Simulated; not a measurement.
Subject: the reaction energy. Reaction: K(BN)4 (P-6m2) + Cs (bcc) → Cs(BN)4 (P-6m2) + K (bcc). A negative value means that the right-hand side lies lower.

Cs(BN)4 (P-6m2), 9 atoms in the cell; this is a structure built by hand that this text hasn't matched to a measured one; metallic (partly filled levels) with PBE, k-point mesh 12×12×6 on the run's own vectors.
```xyz
9
Lattice="5.0293 0.0000 0.0000 -2.5146 4.3555 0.0000 0.0000 0.0000 9.2698" Properties=species:S:1:pos:R:3 pbc="T T T"
B      0.0000     1.4525     4.6349
N      1.2571     0.7258     4.6349
B     -1.2567     3.6292     4.6349
N      0.0000     2.9037     4.6349
B      2.5146     1.4518     4.6349
N      3.7722     0.7258     4.6349
B      1.2567     3.6292     4.6349
N      2.5146     2.9040     4.6349
Cs     0.0000     0.0000     0.0000
```

K (bcc, Im-3m), 1 atom in the cell, k-point mesh 16×16×16 on the run's own vectors. Conventional cell: a = 5.279 Å, b = 5.279 Å, c = 5.279 Å, α = 90.00°, β = 90.00°, γ = 90.00°.

K(BN)4 (P-6m2), 9 atoms in the cell; this is a structure built by hand that this text hasn't matched to a measured one; metallic (partly filled levels) with PBE, k-point mesh 12×12×6 on the run's own vectors.
```
CELL_PARAMETERS angstrom
      5.02103     0.00000     0.00000
     -2.51051     4.34834     0.00000
      0.00000     0.00000     8.67915
ATOMIC_POSITIONS crystal
  B  0.16677 0.33354 0.50000
  N  0.33327 0.16663 0.50000
  B  0.16677 0.83323 0.50000
  N  0.33333 0.66667 0.50000
  B  0.66667 0.33333 0.50000
  N  0.83337 0.16663 0.50000
  B  0.66646 0.83323 0.50000
  N  0.83337 0.66673 0.50000
  K  0.00000 0.00000 0.00000
```

Cs (bcc, Im-3m), 1 atom in the cell, k-point mesh 14×14×14 on the run's own vectors. Conventional cell: a = 6.1546 Å, b = 6.1546 Å, c = 6.1546 Å, α = 90.00°, β = 90.00°, γ = 90.00°.

All numbers come from an electronic-structure code, plane waves with PAW, the program's default PAW set, cutoff 420 eV. The structures are at rest with PBE without dispersion, which leaves the layers of both boron nitride cells far apart (c = 8.68 Å with K, 9.27 Å with Cs): these are weakly bound metal sheets between BN layers, not tightly packed intercalation compounds. Neutral cells; Fermi-Dirac smearing of at most 0.10 eV in the solids, energies taken to zero width. A dispersion term (D3(BJ), or D4 for r2SCAN) was computed beside these levels and is taken off wherever the name lacks it. Static lattices, no vibrational contributions. Cells are local rest points, mostly with their start's symmetry. The runs are scalar-relativistic, without spin-orbit coupling.

Problem. What is the computed value (PBE)?

Solution. -0.05 eV, for K(BN)4 (P-6m2) + Cs (bcc) → Cs(BN)4 (P-6m2) + K (bcc).
